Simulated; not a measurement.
**(Si,C): CSi₁₅**

A 32-atom cell of (Si,C) started in the diamond structure, site fractions Si 0.938, C 0.062, short-range order -0.07 in the first shell of the mixed sites (0 is random, a negative value favours unlike neighbours), space group C2/m at the end, an ordered arrangement that its symmetry holds.

The mixing enthalpy is taken against the end members in the diamond type, relaxed in the same cell and mesh.

Values marked by level come from PBE (plane waves to 420 eV, PAW); HSE06 (plane waves to 420 eV, PAW). Geometries and values that name no level are of the first. No spin–orbit coupling; PBE gaps are too small against experiment. Its k-point mesh 3×3×3, Fermi–Dirac width 0.01 eV. HSE06 ran on meshes of its own (2×2×2); its edges and gaps are taken over the mesh and over extra points off it, mostly where PBE has its edges.

* **volume per atom**: 18.91 Å³
* **Si–Si bonds**: 2.360 Å on average, from 2.311 to 2.467 (56)
* **C–Si bonds**: 1.991 Å on average, from 1.972 to 2.016 (8)
* **mixing enthalpy per site of the mixed sublattice**: 66 meV
* **departure of the mean lattice parameter from Vegard's line**: -0.4 %
* **PBE gap over the mesh and listed points off it**: 0.37 eV
* **HSE06 gap (2×2×2 mesh)**: 0.93 eV

```yaml
crystal:
  lattice:
    - [5.33534, 5.33902, 5.31996]
    - [5.32612, -5.32612, 5.31627]
    - [5.33902, 5.33534, -5.31996]
  atoms:
    - { symbol: Si, position: [0.75657, 0.24692, 0.75830] }
    - { symbol: Si, position: [0.75528, 0.49784, 0.48569] }
    - { symbol: Si, position: [0.00685, 0.49024, 0.75194] }
    - { symbol: Si, position: [0.75441, 0.77560, 0.24559] }
    - { symbol: Si, position: [0.99648, 0.75287, 0.50589] }
    - { symbol: Si, position: [0.24703, 0.75653, 0.75297] }
    - { symbol: Si, position: [0.75637, 0.00432, 0.03558] }
    - { symbol: Si, position: [0.96442, 0.00432, 0.24363] }
    - { symbol: Si, position: [0.23960, 0.00652, 0.50922] }
    - { symbol: Si, position: [0.49078, 0.00652, 0.76040] }
    - { symbol: C, position: [0.99683, 0.25494, 0.00317] }
    - { symbol: Si, position: [0.24170, 0.24692, 0.24343] }
    - { symbol: Si, position: [0.53605, 0.21270, 0.46395] }
    - { symbol: Si, position: [0.24806, 0.49024, 0.99315] }
    - { symbol: Si, position: [0.51431, 0.49784, 0.24472] }
    - { symbol: Si, position: [0.49411, 0.75287, 0.00352] }
    - { symbol: Si, position: [0.51040, 0.24348, 0.74078] }
    - { symbol: Si, position: [0.50297, 0.49347, 0.49703] }
    - { symbol: Si, position: [0.75352, 0.49713, 0.74411] }
    - { symbol: Si, position: [0.50194, 0.75976, 0.25685] }
    - { symbol: Si, position: [0.74315, 0.75976, 0.49806] }
    - { symbol: Si, position: [0.99472, 0.75216, 0.76431] }
    - { symbol: Si, position: [0.50830, 0.00308, 0.00657] }
    - { symbol: C, position: [0.75317, 0.99506, 0.24683] }
    - { symbol: Si, position: [0.99343, 0.00308, 0.49170] }
    - { symbol: Si, position: [0.21395, 0.03730, 0.78605] }
    - { symbol: Si, position: [0.78558, 0.24568, 0.00637] }
    - { symbol: Si, position: [0.99363, 0.24568, 0.21442] }
    - { symbol: Si, position: [0.25922, 0.24348, 0.48960] }
    - { symbol: Si, position: [0.99559, 0.47440, 0.00441] }
    - { symbol: Si, position: [0.25589, 0.49713, 0.24648] }
    - { symbol: Si, position: [0.23569, 0.75216, 0.00528] }
```
